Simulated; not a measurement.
Consider KTaO3 in the cubic perovskite structure (space group Pm-3m, No. 221; a = 3.9520 Å).

Level of theory: LDA (PAW; 420 eV plane waves; scalar-relativistic without spin-orbit coupling).

Strains are applied to the cell and any free atomic positions relax.

One change was made to it. Results:

```csv
quantity,base,after
smallest direct gap,2.73 eV,2.81 eV
mean deformation potential ΔEg/Δln V of the fundamental (indirect) gap,–,-1.9 eV
energy relative to the base (free energy F),0 meV/atom,+76 meV/atom
width of the top valence band,1.09 eV,1.19 eV
```

Problem. Which change produced these results?
A. isotropic strain −1.80 %
B. isotropic strain −1.20 %
C. isotropic strain −0.60 %
D. isotropic strain −3.00 %
E. isotropic strain −2.40 %

Solution. D, isotropic strain −3.00 %. For comparison, the energy relative to the base in the other runs: isotropic strain −1.20 % gives +11 meV/atom; isotropic strain −2.40 % gives +47 meV/atom; isotropic strain −1.80 % gives +26 meV/atom; isotropic strain −0.60 % gives +2.8 meV/atom.

Spin-orbit coupling, missing from the scalar runs, can matter with Ta. Whether these cells are dynamically stable was not tested.
